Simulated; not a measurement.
Consider KF in the rock salt structure (space group Fm-3m, No. 225; a = 5.4207 Å). Axes: x, y, z lie along the cube axes.

Calculations: PBE, no spin-orbit coupling.

Base values:

* **Electron mass**: 0.55 mₑ (at Γ)
* **Band gap**: 5.96 eV
* **Valence-band top at Γ**: 0.00, 0.00, 0.00 eV

It is then changed as follows: tensile biaxial strain of 1.25 % in the plane normal to [111], as in epitaxy on a mismatched substrate; the out-of-plane cell vector and the atoms relax.

Question: Estimate the effect on the ratio −ε⊥/ε∥.

Answer: The ratio −ε⊥/ε∥ is 0.84.

Question: Estimate the effect on the electron mass.

Answer: The electron mass is still 0.55 mₑ (at Γ).

Question: Estimate the effect on the band gap.

Answer: The band gap shrinks by 0.09 eV, from 5.96 eV to 5.87 eV.

Question: What does the calculation give for the valence-band top at Γ after the change?

Answer: The valence-band top at Γ (three highest levels, from the VBM) changes from 0.00, 0.00, 0.00 eV to 0.00, -0.02, -0.02 eV.

Effective masses come from finite differences of ±0.01 Å⁻¹. Stability against distortions was not tested.
